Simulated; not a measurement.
## One system, several functionals: KBr (rock salt), {111} plane, cut in the gap of 1.93 Å between Br and K layers, slip along 1/2<110>

Plane waves (420 eV; r2SCAN 500 eV), PAW. Every level runs on PBE's geometry and lattice, references too; where a level's own lattice differs, its energies carry a bias. One fault in a tilted cell, atoms relaxed along the normal alone, height held. The relaxation kept the symmetry of its start, so a lower minimum of less symmetry isn't excluded. Γ-centred 6×6×1 mesh, Fermi-Dirac smearing of 0.05 eV. No spin-orbit coupling.

| level | highest fault energy of the shifts 1/6, 1/3, 1/2 and 2/3 (J/m²) | pressure of the bulk reference at PBE's lattice (GPa) | cost of a single point against PBEsol's (rough) |
|---|---|---|---|
| LDA | 0.20 | -2.1 | 1 |
| PBEsol | 0.25 | -0.9 | 1 |
| PBE | 0.30 | 0.0 | like PBEsol |
| r2SCAN | 0.31 | -0.6 | 2 |
